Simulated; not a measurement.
**A computed series for ZnO: response to strain**

Consider ZnO in the wurtzite structure (space group P6_3mc, No. 186; a = 3.279 Å, c = 5.294 Å). Axes: x lies along a and z along c of the hexagonal cell.

Strains are applied to the cell and any free atomic positions relax.

Calculations: PBE, no spin-orbit coupling.

Notes on the quantities. pressure: mean of the normal stresses, compression positive.

| change | pressure | volume per atom | band gap | electron mass |
|---|---|---|---|---|
| base | 0.00 GPa | 12.33 Å³ | 0.74 eV | 0.14 mₑ (at Γ) |
| uniaxial strain ε_xx = +0.60 % | -0.76 GPa | 12.40 Å³ | 0.73 eV | 0.14 mₑ (at Γ) |
| uniaxial strain ε_xx = +1.20 % | -1.51 GPa | 12.47 Å³ | 0.72 eV | 0.13 mₑ (at Γ) |
| uniaxial strain ε_xx = +1.80 % | -2.24 GPa | 12.55 Å³ | 0.71 eV | 0.13 mₑ (at Γ) |
| uniaxial strain ε_xx = +2.40 % | -2.95 GPa | 12.62 Å³ | 0.69 eV | 0.13 mₑ (at Γ) |
| uniaxial strain ε_xx = +3.00 % | (withheld) | 12.70 Å³ | (withheld) | 0.13 mₑ (at Γ) |

### Question
Complete the table.

### Answer

- uniaxial strain ε_xx = +3.00 %, pressure: -3.65 GPa
- uniaxial strain ε_xx = +3.00 %, band gap: 0.68 eV

Effective masses come from finite differences of ±0.01 Å⁻¹. Stability against distortions was not tested.
